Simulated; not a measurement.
## VN: response to strain

Take VN in the rock salt structure (space group Fm-3m, No. 225; a = 4.103 Å; weakly magnetic (sensitive to the mesh)) as the base. Axes: x, y, z lie along the cube axes.

Strains are applied to the cell and any free atomic positions relax; under biaxial strain the out-of-plane vector relaxes too.

Method: r2SCAN, spin-orbit coupling left out.

Notes on the quantities. energy relative to the base: free energy F.

| change | magnetic state | volume per atom | energy relative to the base |
|---|---|---|---|
| base | weakly magnetic (sensitive to the mesh) | 8.63 Å³ | 0 meV/atom |
| biaxial strain +3.17 %, plane normal [111], relaxed out of plane | ferromagnetic | (withheld) | +13 meV/atom |
| isotropic strain −1.30 % | weakly magnetic (sensitive to the mesh) | 8.30 Å³ | +14 meV/atom |
| isotropic strain −1.28 % | weakly magnetic (sensitive to the mesh) | 8.31 Å³ | +13 meV/atom |
| uniaxial strain ε_xx = −3.69 % | non-magnetic | 8.31 Å³ | +27 meV/atom |
| uniaxial strain ε_yy = +2.55 % | ferromagnetic | 8.85 Å³ | +6.0 meV/atom |
| uniaxial strain ε_zz = −0.15 % | weakly magnetic (sensitive to the mesh) | 8.62 Å³ | 0.0 meV/atom |
| tensor shear ε_xz = −1.95 % | ferromagnetic | 8.63 Å³ | +4.6 meV/atom |
| tensor shear ε_yz = +3.35 % | ferromagnetic | 8.62 Å³ | (withheld) |
| tensor shear ε_xy = −1.48 % | ferromagnetic | 8.63 Å³ | +3.0 meV/atom |

**Question.** Complete the table.

**Answer.** 
- biaxial strain +3.17 %, plane normal [111], relaxed out of plane, volume per atom: 8.99 Å³
- tensor shear ε_yz = +3.35 %, energy relative to the base: +11 meV/atom

Real rock salt VN is a superconducting metal without magnetic order; the ferromagnetism here is r2SCAN's, which tends to overstate magnetism in metals. Other magnetic orders were not ruled out. Without a gap, meshes like the base's 19×19×19 leave anisotropic stresses uncertain by several tenths of a GPa, and small strain energies with them. Whether these cells are dynamically stable was not tested. The base kept only a small moment (about 0.3 μB on V), and the cell under uniaxial strain ε_xx = −3.69 % lost its seeded moment.
